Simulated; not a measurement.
# ScAlMgO₄ (R3m, No. 160, 7 atoms in the cell; start mp-1221961)

Method: dielectric-dependent PBEsol hybrid (PAW).

Numerical settings: plane-wave cutoff 460 eV, 8×8×8 k mesh, Fermi–Dirac smearing 0.01 eV, exact-exchange fraction 0.270 as found, scalar-relativistic PAW data made under PBE.

Cell (relaxed with PBEsol):

```yaml
crystal:
  lattice:
    - [1.61976, 0.93517, 8.27548]
    - [-1.61976, 0.93517, 8.27548]
    - [0.00000, -1.87034, 8.27548]
  atoms:
    - { symbol: Mg, position: [0.21738, 0.21738, 0.21738] }
    - { symbol: Sc, position: [0.00467, 0.00467, 0.00467] }
    - { symbol: Al, position: [0.78663, 0.78663, 0.78663] }
    - { symbol: O, position: [0.12058, 0.12058, 0.12058] }
    - { symbol: O, position: [0.86189, 0.86189, 0.86189] }
    - { symbol: O, position: [0.29714, 0.29714, 0.29714] }
    - { symbol: O, position: [0.71200, 0.71200, 0.71200] }
```

```yaml
band_gap: 6.91 eV (direct)
```

Note: cell and atoms aren't relaxed at this level (largest force component 0.11 eV/Å, pressure -4.1 GPa).

The computed numbers hold no vibrational or temperature effects.

A start named mp-… is a Materials Project structure, which need not be a measured phase.

The program is a quantum-chemistry and plane-wave code.
